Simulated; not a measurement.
An H-capped Si nanowire along [112], 24 atoms a period besides the caps, relaxed period 6.764 Å, atoms relaxed at each strain.

| strain | energy (meV a period) | axial force (nN) |
|---|---|---|
| -0.015 | +30.1 | -0.99 |
| +0.015 | +32.1 | +1.01 |

The numbers are results of PBE (plane waves to 420 eV, PAW), not measurements. Mesh 1×1×6. No spin polarisation. Isolated but for its images some 11 Å away. An idealised model, cut from the bulk lattice. Lower forms weren't sought. Long-wave buckling under compression is shut out by the short period. Energies are free energies at a Fermi–Dirac width of 0.02 eV, from the unstrained cell.

Largest distance between nuclei across the axis 10.8 Å.

**Question.** Work out the axial stiffness dF/dε in two ways, and what it means for a modulus.

**Answer.** From the forces: (+1.01 − (-0.99))/0.030 = 66.7 nN. From the energies: (E₊ + E₋)/(ε² c) = 0.0622 eV/(0.015² × 6.764 Å) = 40.87 eV/Å = 65.5 nN. The two agree to within 2 %. A modulus needs an area, which is a convention at this size: a disc as wide as the nuclei (10.8 Å) gives 73 GPa, one 2.5 Å wider 48 GPa.
